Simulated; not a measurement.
A junction of SrTiO3 and SrZrO3 (cubic perovskite type) with the (001) plane, the lattice of SrTiO3, an extra in-plane strain of -1 %, plain interfaces has a valence offset of -0.12 eV and a conduction offset of +1.42 eV (SrZrO3 less SrTiO3; cell of 4/4 layers).

Plane-wave PAW runs of the program at 420 eV without spin–orbit coupling: superlattices relaxed at PBE give the line-up of the potential, and HSE06 the edges of the strained bulks, on coarser meshes and at the points of PBE's edges. Conduction edges are the lowest valleys, and lattices are PBE's, which mostly lie over measured ones. Materials are held in the type named, stable or not.

The strained bulk perovskites are held untilted and unpolar by symmetry, though strained SrTiO3 tends to turn polar, which would shift its band edges.

The pair is picked from cases where an offset moves by 0.05 eV or more; larger jumps than 0.2 eV per 1 % of strain, or 0.6 eV, are left out as doubtful line-ups.

Q: How do they change on going to an extra in-plane strain of +2 %, all else kept?

A: The valence offset moves by -0.06 eV to -0.18 eV, and the conduction offset moves by +0.06 eV to +1.48 eV.
